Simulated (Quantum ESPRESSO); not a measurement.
# A series of runs on KNbO₃ (P4mm, 5 atoms in the cell)

```
CELL_PARAMETERS angstrom
      3.99600     0.00000     0.00000
      0.00000     3.99600     0.00000
      0.00000     0.00000     4.06300
ATOMIC_POSITIONS crystal
  Nb 0.50000 0.50000 0.50000
  O  0.50000 0.50000 0.04400
  K  0.00000 0.00000 0.01800
  O  0.50000 0.00000 0.54000
  O  0.00000 0.50000 0.54000
```

Base run A: PBE, GBRV 1.5 ultrasoft (PBE) pseudopotentials run with Quantum ESPRESSO, self-consistent single point.

Its settings: ecutwfc = 40 Ry; ecutrho = 320 Ry; occupations = smearing; smearing = fermi-dirac; degauss = 0.0073499 Ry; potentials = {Nb: nb_pbe_v1.uspp.F.UPF, O: o_pbe_v1.2.uspp.F.UPF, K: k_pbe_v1.4.uspp.F.UPF}; K_POINTS = automatic 8 8 8 0 0 0; conv_thr = 1e-11 Ry; mixing_beta = 0.4.

The starting cell comes from a database of published, mostly measured structures (it also holds non-ambient and calculated ones), without a prior relaxation at this level.

Runs (B to J keep the pseudopotentials generated for PBE, so their differences from A include this mismatch as well as the functional's own effect):
- B: input_dft: default → pw91 [PW91]
- C: input_dft: default → wc [Wu-Cohen GGA]
- D: input_dft: default → b86bpbe [B86bPBE]
- E: input_dft: default → vdw-df [vdW-DF]
- F: input_dft: default → vdw-df2 [vdW-DF2]
- G: input_dft: default → vdw-df-cx [vdW-DF-cx]
- H: input_dft: default → vdw-df-obk8 [optB88-vdW]
- I: input_dft: default → vdw-df-ob86 [optB86b-vdW]
- J: input_dft: default → vdw-df2-b86r [rev-vdW-DF2]

| run | pressure (GPa) | largest force (eV/Å) | gap on the mesh (eV) |
|---|---|---|---|
| A | 2.82 | 0.192 | 1.591 |
| B | 2.46 | 0.234 | 1.589 |
| C | -1.82 | 0.252 | 1.532 |
| D | 3.53 | 0.211 | 1.600 |
| E | 6.67 | 0.304 | 1.669 |
| F | 9.19 | 0.641 | 1.655 |
| G | -1.24 | 0.250 | 1.566 |
| H | 1.27 | 0.330 | 1.604 |
| I | -0.12 | 0.268 | 1.583 |
| J | 0.29 | 0.283 | 1.574 |

Run J against A: The pressure goes from 2.82 to 0.29 GPa, the largest force goes from 0.192 to 0.283 eV/Å and the gap on the mesh goes from 1.591 to 1.574 eV.

Run B against A: The pressure goes from 2.82 to 2.46 GPa, the largest force goes from 0.192 to 0.234 eV/Å and the gap on the mesh hardly changes (1.591 to 1.589 eV).
